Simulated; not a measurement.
Consider Al2Cu (space group I4/mcm, No. 140; a = 6.059 Å, c = 4.874 Å). Axes: x, y, z lie along a, b, c of the conventional cell.

Method: PBE (PAW; 420 eV plane waves; without spin-orbit coupling), earlier PAW set.

For the base:

```
Property                        Result
-----------------------------  -------
Pressure                       0.0 GPa
Shortest interatomic distance  2.437 Å
Band gap                          zero
```

Now apply this change: tensor shear ε_xy = +1.51 % (engineering shear γ = 0.0302); the atoms relax in the strained cell.

What happens to the largest internal atomic displacement, energy relative to the base, pressure, shortest interatomic distance and band gap?

The largest internal atomic displacement amounts to 0.016 Å; the energy goes up by 1.6 meV/atom; the pressure (mean of the normal stresses, compression positive) is still 0.0 GPa; the shortest interatomic distance stays 2.437 Å; the band gap is still zero.

Without a gap, meshes like the base's 12×12×12 leave anisotropic stresses uncertain by several tenths of a GPa, and small strain energies with them. Whether these cells are dynamically stable was not tested. All final runs are without spin polarisation.
